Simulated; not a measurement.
Start from PbTe in the rock salt structure (space group Fm-3m, No. 225; a = 6.5342 Å).

Method: r2SCAN, no spin-orbit coupling.

For the base:

| Property | Result |
|---|---|
| Valley order | L along ⟨111⟩ 1.09 eV; a point along ⟨110⟩, about 0.5 Å⁻¹ from Γ 1.61 eV; a point along ⟨100⟩, about 0.3 Å⁻¹ from Γ 2.01 eV |

It is then changed as follows: 0.0349 holes added to each cell, a density of 5.0×10^20 cm⁻³, with a uniform compensating background at fixed cell and a 300 K Fermi–Dirac width.

Q: Estimate the effect on the valley order and Fermi level from band edge.

A: The valley order (the lowest conduction-band minima on the path, energy above the VBM, named in the base's zone) goes from L along ⟨111⟩ 1.09 eV; a point along ⟨110⟩, about 0.5 Å⁻¹ from Γ 1.61 eV; a point along ⟨100⟩, about 0.3 Å⁻¹ from Γ 2.01 eV to L along ⟨111⟩ 1.10 eV; a point along ⟨110⟩, about 0.5 Å⁻¹ from Γ 1.61 eV; a point along ⟨100⟩, about 0.3 Å⁻¹ from Γ 2.01 eV; the Fermi level relative to the doped band's edge (positive inside the band; to 0.05 eV) comes out as +0.20 eV.

Carriers are added with a uniform compensating background; total energy and stress of such cells depend on the potential's zero and are not compared; many-body gap narrowing is missing at this level. With Pb and Te present, leaving out spin-orbit coupling can change the band edges. The levels and masses belong to the bands next to the band gap. No phonon test of stability was made.
